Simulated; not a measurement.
Nb_Mo (monolayer 1H MoS2 host)

Method: PBE, PAW (plane waves to 420 eV). Details: 48-site cell; 3×3×1 Γ-centred k-points; start: the Mo site; energies good to tenths of an eV.

Neighbours after relaxation, in Å: of the Nb atom: six S, all at about 2.45.

| charge | moment (μB) | point group | largest move off a lattice site (Å) |
|---|---|---|---|
| 0 | 1.0 | D3h | 0.05 |

The moment is that of the whole cell and is spread out: only about 0.08 μB sits on Nb. Only a start at 1 μB was run, with no non-magnetic state to compare, and the moment of such a spread-out hole can depend on cell size and k-mesh.

Point groups are those of the whole cell at tolerances of 0.03 and 0.1 Å ("near" where only the looser one holds); none is given for unsettled states.

All states together cost about 60 core-minutes (a rough figure).
